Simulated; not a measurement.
# Point defect Cl on the O site (Cl_O) in an ordered model of crystalline InGaZnO4 (ordered Ga and Zn layers)

All values below come from PBE, PAW (plane waves to 420 eV). Cell: 189 sites, 3×3×1 repeats of a cell of 21 atoms; final energies on a 2×2×1 Γ-centred mesh. Site at the start: the O(1) site. Finite-size correction: monopole term and site-potential alignment. Dielectric constants: PBE linear response of the host. Host gap at this level: 1.11 eV. Finite-size and sampling errors can reach tenths of an eV here. The semilocal functional narrows the gap, so deep levels can fall outside it. Spin–orbit coupling is left out, which matters little for these band edges (O 2p and mostly In 5s). Each state is the lowest found from its start.

Charges with a result: +1, 0, −1. Others weren't obtained, and one of them could lie lower, also by skipping a charge.

```json
[
 {"charge": "+1", "moment (μB)": "not spin-polarised", "point group": "C3v", "largest move off a lattice site (Å)": "0.33", "image correction with alignment (eV)": "0.16"},
 {"charge": "0*", "moment (μB)": "quenched", "point group": "C3v", "largest move off a lattice site (Å)": "0.33", "image correction with alignment (eV)": "–"},
 {"charge": "−1*", "moment (μB)": "not spin-polarised", "point group": "–", "largest move off a lattice site (Å)": "0.34", "image correction with alignment (eV)": "–"}
]
```

* At this level the carrier isn't localised at the defect: at charge 0 electrons occupy the conduction band; at charge −1 electrons occupy the conduction band. Such a state is shallow or no state of the defect, and this cell gives it no level.

Point groups are those of the whole cell at tolerances of 0.03 and 0.1 Å ("near" where only the looser one holds); none is given for unsettled states.

Starting moments that weren't kept: charge 0 began with 1 μB and ended with 0.0.

Flagged in the runs: a doubtful potential alignment, a host whose relaxation on this sampling wasn't shown to rest, a strain field that reaches the edge of the cell.

All states together cost about 3 core-hours (a rough figure).
